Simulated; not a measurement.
**Response to strain in BaS**

The parent structure is BaS in the rock salt structure (space group Fm-3m, No. 225; a = 6.331 Å). Axes: x, y, z lie along the cube axes.

Strains are applied to the cell and any free atomic positions relax; under biaxial strain the out-of-plane vector relaxes too.

Method: PBEsol (PAW, no spin-orbit coupling).

Notes on the quantities. energy relative to the base: free energy F.

| change | ratio −ε⊥/ε∥ | band gap | electron mass | energy relative to the base |
|---|---|---|---|---|
| base | – | 2.04 eV | 1.3 mₑ along k, 0.32 mₑ across (at X) | 0 meV/atom |
| biaxial strain −3.00 %, plane normal [001], relaxed out of plane | 0.36 | 1.88 eV | – | +24 meV/atom |
| biaxial strain −2.00 %, plane normal [001], relaxed out of plane | 0.35 | 1.94 eV | – | +10 meV/atom |
| biaxial strain −1.50 %, plane normal [001], relaxed out of plane | 0.35 | 1.96 eV | 1.3 mₑ along k, 0.31 mₑ across (at X) | +5.5 meV/atom |
| biaxial strain −1.00 %, plane normal [001], relaxed out of plane | 0.35 | 1.99 eV | 1.3 mₑ along k, 0.32 mₑ across (at X) | +2.4 meV/atom |
| biaxial strain −0.50 %, plane normal [001], relaxed out of plane | – | 2.01 eV | 1.3 mₑ along k, 0.32 mₑ across (at X) | +0.6 meV/atom |
| biaxial strain +0.50 %, plane normal [001], relaxed out of plane | – | 2.03 eV | 1.3 mₑ along k, 0.32 mₑ across (at X) | +0.5 meV/atom |
| biaxial strain +1.00 %, plane normal [001], relaxed out of plane | 0.32 | 2.03 eV | 1.3 mₑ along k, 0.32 mₑ across (at X) | +2.2 meV/atom |
| biaxial strain +1.50 %, plane normal [001], relaxed out of plane | 0.32 | 2.03 eV | 1.3 mₑ along k, 0.33 mₑ across (at X) | +4.8 meV/atom |
| biaxial strain +3.00 %, plane normal [001], relaxed out of plane | 0.32 | 2.01 eV | 1.2 mₑ along k, 0.34 mₑ across (at X) | +18 meV/atom |

Masses are band curvatures over ±0.01 Å⁻¹ around the edge. Along k means along the line from Γ to the band edge. No phonon test of stability was made.
